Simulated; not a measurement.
The parent structure is V₂O₃ in the corundum structure (space group R-3c, No. 167; a = 4.973 Å, c = 14.009 Å (hexagonal axes); ferromagnetic).

Method: r2SCAN, without spin-orbit coupling.

Before the change:

The volume per atom comes out as 10.00 Å³.

One thing is altered: a hydrostatic pressure of 1.5 GPa.

Task: What does the calculation give for the volume per atom after the change?

Result: The volume per atom decreases by 0.06 Å³ (10.00 Å³ → 9.94 Å³).

The magnetic state is the one reached from the starting moments; the real material's order can differ, and small cells can't hold many antiferromagnetic ones. Load acts through the strain it causes; cell and atoms are relaxed under it. Stability against distortions was not tested. No Hubbard U is applied, and correlation can decide whether such a compound is a metal.
